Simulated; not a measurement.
Model: Si(100) 2x1 dimer surface, one row of 4 dimers, 5 layers, bottom layer H-capped and fixed, every top atom capped by H; cell 7.7 x 15.3 Å; one H replaced by NH2; about 5 Å thick over the host's atoms, 24 atoms held; the lower dihydride is canted and the layers over it are shifted sideways by a few tenths of an Å, alike in all states. Level of theory: PBE-D3(BJ) (plane waves to 420 eV, PAW). k mesh 2 x 1 x 1. The slab states were run without spin polarisation. Results hold for this slab, coverage and mesh. Energies are static: no zero-point or thermal part. Each state was relaxed from one prepared geometry.

One NH3 a cell is brought to the surface left by an earlier step (SiCl4 exchanges a ligand with a surface N-H group and HCl forms), after HCl has left. Relaxed result near the molecule:

```
atom     x (Å)   y (Å)   z (Å)
------  ------  ------  ------
H(30)    8.799   4.458   9.002
Si(34)   4.008   8.310   7.651
H(60)    8.837   8.286   8.914
H(61)    8.804  12.134   9.002
N(63)    4.289   8.299   9.391
H(65)   11.098   8.368  10.007
Si(a0)   5.720   8.317  10.269
Cl(a2)   6.870   6.649   9.895
Cl(a3)   5.378   8.341  12.298
Cl(a4)   6.852   9.992   9.848
N(b0)    9.785   8.489  11.289
H(b1)    9.141   9.269  11.141
H(b2)    9.207   7.647  11.315
H(b3)   10.199   8.603  12.215
```

### Question
What is the adsorption energy against the free NH3 and the slab before, and how much of it is dispersion?

### Answer
-0.49 eV (negative: bound); the D3 term gives -0.21 eV of it. Its closest contacts to the rest of the cell: N(b0)...H(65) 1.84 Å, H(b3)...H(65) 2.39 Å, H(b2)...H(65) 2.41 Å.
